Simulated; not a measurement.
SiS2 (I-42d), r2SCAN, rigid bands: Condition of this run: functional r2SCAN on the same cell. band gap 3.38 eV, N_c = 9.48e18 cm⁻³ and N_v = 1.43e20 cm⁻³ at 300 K, conductivity masses along x (a = (-2.75, 2.75, 4.30) Å; b = (2.75, -2.75, 4.30) Å; c = (2.75, 2.75, -4.30) Å) of 0.617 mₑ (electrons) and 1.29 mₑ (holes). Take k_BT = 0.02585 eV.

Task: What thermal injection velocity √(2k_BT/πm) limits a ballistic channel along the direction named?

Result: 6.85e6 cm/s for electrons and 4.74e6 cm/s for holes, a ratio of √(m_h/m_e) = 1.45, for dilute carriers.

Task: A film of it is 3 nm thick, with its normal along the direction named. Estimate the confinement energies in an infinite well.

Result: ħ²π²/(2m t²) = 0.376 eV·nm²/(m/mₑ × t²) gives 67.7 meV for electrons and 32.4 meV for holes, so the gap would widen to about 3.48 eV. Finite barriers and nonparabolic bands lower this, and with several valleys or bands the heaviest mass along the normal sets the lowest level, not this average.

Task: Find the intrinsic carrier density and the intrinsic Fermi level.

Result: n_i = √(N_c N_v) exp(−E_g/2k_BT) = 3.68e19 × exp(−65.37) = 1.5e-9 cm⁻³. The level lies (k_BT/2) ln(N_v/N_c) = 35 meV from mid-gap (positive towards the conduction band). Each 0.1 eV added to the gap lowers n_i by a factor of 6.9.

Rigid, parabolic bands with the computed gap; masses take one relaxation time for all states. Spin-orbit coupling is left out; where it splits the top of the valence band, N_v and the p-type Seebeck coefficient come out somewhat high without it. Geometry: cell and atoms relaxed with PBEsol.

Formula and space group known from diffraction (Crystallography Open Database), not checked to be the room-temperature form: SiS2 (I-42d).
